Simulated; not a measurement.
Start from AlAs in the zinc blende structure (space group F-43m, No. 216; a = 5.678 Å).

The other end (x = 1) is InAs in the zinc blende structure (space group F-43m, No. 216): 28.50 Å³/atom, gap 0.08 eV.

All numbers come from r2SCAN/PAW, no spin-orbit coupling.

In replaces a fraction x of Al; each row is one arrangement (x, atoms in the cell, starting space group or random), fully relaxed.

One change was made to it. Results:

The valence-band top at Γ (three highest levels, from the VBM) becomes 0.00, -0.09, -0.14 eV (base: 0.00, 0.00, 0.00 eV); the mean first-shell distances is Al–As 2.465 Å (end compound 2.459 Å), In–As 2.630 Å (end compound 2.645 Å); the band gap shrinks by 0.193 eV (1.82 eV → 1.62 eV); the deviation of the volume from the linear (Vegard-type) interpolation comes out as -0.8 %; the gap character (in this cell's own zone, which can be folded) comes out as direct at Γ.

Q: What was done to the base?
A. x(In) = 0.75, 8 atoms, I-42m
B. x(In) = 0.333, 6 atoms, Imm2
C. x(In) = 0.5, 8 atoms, Cm
D. x(In) = 0.75, 8 atoms, Pmm2

A: B, x(In) = 0.333, 6 atoms, Imm2. For comparison, the band gap in the other runs: x(In) = 0.75, 8 atoms, Pmm2 gives 0.60 eV; x(In) = 0.5, 8 atoms, Cm gives 1.19 eV; x(In) = 0.75, 8 atoms, I-42m gives 0.67 eV.

These are small ordered cells, not random alloys; other orderings at the same x differ. Whether these cells are dynamically stable was not tested. A zero or small gap of InAs can be the functional's error rather than a property of the material. k-point labels follow each cell's own Brillouin zone.
